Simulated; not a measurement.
Starting geometry of a relaxation of a model of amorphous C173H4 on silicon (001), as a relaxation without the moments of this run left it. It is a model cell: composition and starting density were chosen by hand.

```
CELL_PARAMETERS angstrom
     10.94000     0.00000     0.00000
      0.00000    10.94000     0.00000
      0.00000     0.00000    25.31743
ATOMIC_POSITIONS crystal
  Si 0.00614 0.97973 0.01900
  Si 0.25279 0.30546 0.00391
  Si 0.93114 0.58738 0.02215
  Si 0.18879 0.79860 0.01933
  Si 0.48284 0.00770 0.00774
  Si 0.65821 0.34140 0.04235
  Si 0.28847 0.57807 0.02526
  Si 0.73343 0.69739 0.00620
  Si 0.09588 0.13018 0.06698
  Si 0.34660 0.37143 0.07863
  Si 0.09720 0.64888 0.08045
  Si 0.39344 0.85199 0.05752
  Si 0.60224 0.13794 0.06442
  Si 0.85964 0.40263 0.06447
  Si 0.61625 0.60681 0.07451
  Si 0.85890 0.88379 0.07065
  Si 0.98577 0.26908 0.11850
  Si 0.24381 0.99744 0.11262
  Si 0.97386 0.76739 0.13252
  Si 0.23311 0.51406 0.12760
  Si 0.48493 0.24749 0.12694
  Si 0.73917 0.02005 0.11992
  Si 0.50006 0.74621 0.12298
  Si 0.74836 0.50415 0.13107
  Si 0.11498 0.37605 0.17904
  Si 0.36257 0.11395 0.17587
  Si 0.12148 0.88648 0.17522
  Si 0.37258 0.62893 0.17830
  Si 0.61675 0.37459 0.17926
  Si 0.86928 0.13764 0.17450
  Si 0.62448 0.87823 0.17431
  Si 0.87155 0.62511 0.18454
  Si 0.99615 0.00920 0.22842
  Si 0.24616 0.24622 0.23088
  Si 0.99539 0.49674 0.23656
  Si 0.24423 0.75058 0.22893
  Si 0.49414 0.99400 0.22974
  Si 0.74542 0.25173 0.23194
  Si 0.49617 0.50148 0.23437
  Si 0.74295 0.75013 0.23237
  Si 0.12108 0.12527 0.28489
  Si 0.37645 0.36800 0.28724
  Si 0.13281 0.61910 0.28501
  Si 0.37244 0.86557 0.28396
  Si 0.62564 0.11808 0.28226
  Si 0.86556 0.37384 0.28973
  Si 0.62744 0.62306 0.28956
  Si 0.87714 0.87178 0.28075
  Si 0.99820 0.24808 0.33923
  Si 0.24489 0.98891 0.33565
  Si 0.00623 0.74723 0.33396
  Si 0.25599 0.49717 0.34331
  Si 0.51213 0.24299 0.33968
  Si 0.75478 0.99355 0.33492
  Si 0.50421 0.75091 0.34117
  Si 0.74664 0.49542 0.34919
  Si 0.14069 0.35233 0.39298
  Si 0.39606 0.09182 0.38365
  Si 0.12276 0.86317 0.39185
  Si 0.39234 0.61854 0.39582
  Si 0.64432 0.33780 0.40551
  Si 0.89155 0.10162 0.38782
  Si 0.63175 0.87966 0.39364
  Si 0.90296 0.61610 0.39063
  Si 0.00503 0.98313 0.45480
  Si 0.24578 0.19075 0.42833
  Si 0.99622 0.52621 0.46682
  Si 0.26008 0.74226 0.44479
  Si 0.51476 0.00849 0.45205
  Si 0.75909 0.18328 0.44969
  Si 0.46033 0.52755 0.47797
  Si 0.75999 0.73599 0.43203
  C  0.15400 0.17346 0.99609
  C  0.00501 0.68323 0.73099
  C  0.36851 0.33348 0.72848
  C  0.43121 0.92003 0.50346
  C  0.30756 0.87542 0.49341
  C  0.42056 0.46534 0.01676
  C  0.76909 0.15128 0.69662
  C  0.21492 0.71176 0.65171
  C  0.75027 0.41127 0.89277
  C  0.05355 0.13791 0.73020
  C  0.91026 0.11314 0.92583
  C  0.27874 0.34939 0.63665
  C  0.38510 0.06969 0.76215
  C  0.20212 0.93177 0.61029
  C  0.45078 0.38669 0.81213
  C  0.04736 0.26051 0.70470
  C  0.65736 0.64767 0.94250
  C  0.33838 0.57403 0.52910
  C  0.34132 0.69544 0.65787
  C  0.69530 0.11197 0.90041
  C  0.41447 0.75048 0.82524
  C  0.63686 0.87554 0.74581
  C  0.47976 0.06176 0.64348
  C  0.07372 0.88390 0.51134
  C  0.25624 0.89503 0.75410
  C  0.40397 0.73919 0.60975
  C  0.93991 0.49888 0.88432
  C  0.04918 0.61099 0.96371
  C  0.51367 0.86855 0.54915
  C  0.37687 0.23355 0.96564
  C  0.90313 0.64171 0.76383
  C  0.02733 0.27004 0.64975
  C  0.59525 0.63309 0.79877
  C  0.56681 0.60563 0.74638
  C  0.79752 0.34813 0.57863
  C  0.14110 0.83104 0.83026
  C  0.88858 0.37739 0.54015
  C  0.43900 0.42577 0.75678
  C  0.57280 0.95340 0.95205
  C  0.73199 0.55855 0.57243
  C  0.40716 0.67595 0.55963
  C  0.12298 0.51844 0.83233
  C  0.13414 0.74773 0.87047
  C  0.08638 0.29496 0.50272
  C  0.75136 0.02453 0.69871
  C  0.07566 0.37631 0.45950
  C  0.99120 0.49137 0.82769
  C  0.58167 0.84660 0.92395
  C  0.67834 0.84286 0.65301
  C  0.70565 0.69685 0.80808
  C  0.54137 0.28272 0.46633
  C  0.97319 0.88703 0.76315
  C  0.44798 0.86111 0.79854
  C  0.89479 0.02653 0.96670
  C  0.00282 0.30845 0.54649
  C  0.20169 0.91270 0.51865
  C  0.86693 0.88458 0.54198
  C  0.75820 0.93240 0.74203
  C  0.68544 0.97487 0.65662
  C  0.82011 0.10553 0.51380
  C  0.76122 0.86661 0.00940
  C  0.07893 0.20455 0.94960
  C  0.41567 0.44759 0.95747
  C  0.14898 0.52533 0.98318
  C  0.69003 0.45902 0.65228
  C  0.50567 0.73396 0.53097
  C  0.10767 0.60360 0.51505
  C  0.01111 0.98901 0.79760
  C  0.26945 0.13672 0.74751
  C  0.17944 0.34755 0.77822
  C  0.54909 0.72711 0.94220
  C  0.15257 0.80086 0.61600
  C  0.63058 0.38623 0.91299
  C  0.55380 0.17719 0.81476
  C  0.17077 0.07669 0.72509
  C  0.76854 0.56304 0.51894
  C  0.45124 0.22761 0.71318
  C  0.71410 0.77611 0.60772
  C  0.05963 0.74685 0.58463
  C  0.26492 0.52128 0.69112
  C  0.80267 0.52640 0.88919
  C  0.63557 0.78956 0.70009
  C  0.07776 0.35795 0.74001
  C  0.97409 0.10479 0.77120
  C  0.61880 0.08417 0.84986
  C  0.53519 0.32003 0.89545
  C  0.36586 0.33721 0.53514
  C  0.76795 0.23073 0.59950
  C  0.81517 0.72601 0.77728
  C  0.35710 0.72470 0.00255
  C  0.51917 0.29100 0.83774
  C  0.04228 0.11992 0.91031
  C  0.27024 0.26404 0.76225
  C  0.14566 0.92710 0.93085
  C  0.10152 0.00820 0.89199
  C  0.68256 0.02493 0.94129
  C  0.28037 0.95688 0.65540
  C  0.04965 0.33227 0.94144
  C  0.02821 0.58256 0.90804
  C  0.29123 0.39492 0.68695
  C  0.73400 0.33643 0.73672
  C  0.11522 0.61729 0.87046
  C  0.05341 0.79979 0.74552
  C  0.46102 0.53935 0.73149
  C  0.02137 0.27311 0.60040
  C  0.57382 0.89923 0.79023
  C  0.21302 0.00167 0.56325
  C  0.86438 0.47922 0.50708
  C  0.99297 0.83131 0.54690
  C  0.02271 0.47881 0.73526
  C  0.62552 0.95755 0.83859
  C  0.48022 0.64653 0.83485
  C  0.44892 0.85768 0.60370
  C  0.42749 0.18132 0.66151
  C  0.41165 0.55322 0.86968
  C  0.70128 0.64988 0.61038
  C  0.64083 0.93084 0.55158
  C  0.57416 0.65233 0.50092
  C  0.23358 0.44093 0.59761
  C  0.17576 0.18170 0.49798
  C  0.70848 0.35144 0.68224
  C  0.73212 0.23408 0.65450
  C  0.41149 0.95550 0.63925
  C  0.54367 0.46655 0.04266
  C  0.36968 0.59159 0.69479
  C  0.12067 0.80074 0.92184
  C  0.36067 0.10345 0.97680
  C  0.95250 0.36989 0.90796
  C  0.30951 0.44779 0.55351
  C  0.86822 0.17527 0.78346
  C  0.73451 0.64424 0.89778
  C  0.70306 0.65072 0.48641
  C  0.34955 0.45863 0.83527
  C  0.13999 0.40494 0.97079
  C  0.94114 0.51486 0.77721
  C  0.87000 0.99179 0.50526
  C  0.65581 0.85336 0.87586
  C  0.32778 0.21952 0.56590
  C  0.63010 0.66045 0.70262
  C  0.75711 0.12934 0.56383
  C  0.77824 0.97469 0.97460
  C  0.73561 0.44761 0.59950
  C  0.43752 0.32184 0.93683
  C  0.48622 0.14934 0.76205
  C  0.22582 0.62367 0.49790
  C  0.14891 0.53958 0.60964
  C  0.41307 0.55646 0.92731
  C  0.81061 0.18393 0.90457
  C  0.24050 0.07113 0.98931
  C  0.22293 0.45000 0.81337
  C  0.75098 0.85423 0.56171
  C  0.43349 0.68111 0.95873
  C  0.36446 0.94546 0.77903
  C  0.12150 0.10203 0.45599
  C  0.79326 0.22238 0.74373
  C  0.34822 0.24227 0.62361
  C  0.84598 0.85730 0.76206
  C  0.45449 0.35583 0.49317
  C  0.09026 0.61462 0.57283
  C  0.17162 0.81744 0.77359
  C  0.09495 0.73597 0.96660
  C  0.71192 0.74308 0.86129
  C  0.65841 0.05265 0.57256
  C  0.60499 0.05177 0.62446
  C  0.24520 0.13193 0.54604
  C  0.66815 0.58932 0.65917
  C  0.83805 0.31020 0.89715
  C  0.05817 0.58189 0.70580
  C  0.08449 0.95380 0.84019
  C  0.22632 0.96135 0.70537
  C  0.17321 0.95452 0.98644
  C  0.58770 0.16226 0.46325
  C  0.15940 0.58807 0.66644
  H  0.85388 0.19946 0.82451
  H  0.72725 0.40764 0.76641
  H  0.32552 0.75344 0.84391
  H  0.62111 0.42532 0.95274
```

These are PBE, scalar-relativistic without spin-orbit coupling (plane waves to 420 eV, PAW) values and carry that method's errors. Sampling: the zone centre alone; Fermi-Dirac width 0.01 eV; collinear spin, started from moments on atoms (at the end a net moment of 0.2 μB, with unpaired spins of both signs, a broken-symmetry state; no other order was tried). One k-point is coarse where levels lie close to the Fermi energy, as here: forces can move by some tenths of an eV/Å on a denser mesh. The cell may change along c alone.

Neighbours within Si-Si 2.74 Å, Si-C 2.24 Å, Si-H 1.70 Å, C-C 1.76 Å, C-H 1.28 Å, H-H 0.90 Å count as bonded.

Question: What does the relaxation do?

Answer: Almost nothing: the start is already close to a minimum. The energy falls by less than 1 meV/atom in 6 steps, and the largest force component goes from 0.24 to 0.025 eV/Å. Self-consistency was reached. The volume changes by +0.0 %, to 3030.8 Å³ (the energy change holds a step of up to some meV/atom where a fresh plane-wave basis is taken at the new cell). Stress components of up to 2.1 GPa stay. Mean coordination at one set of cut-offs (metal atoms count anions alone where O, N, F or Cl are present; crystal and film together): Si 4.08 to 4.11, C 3.05 to 3.05, H 1.00 to 1.00. The small change for Si comes from pairs close to the cut-off, not from new bonds.
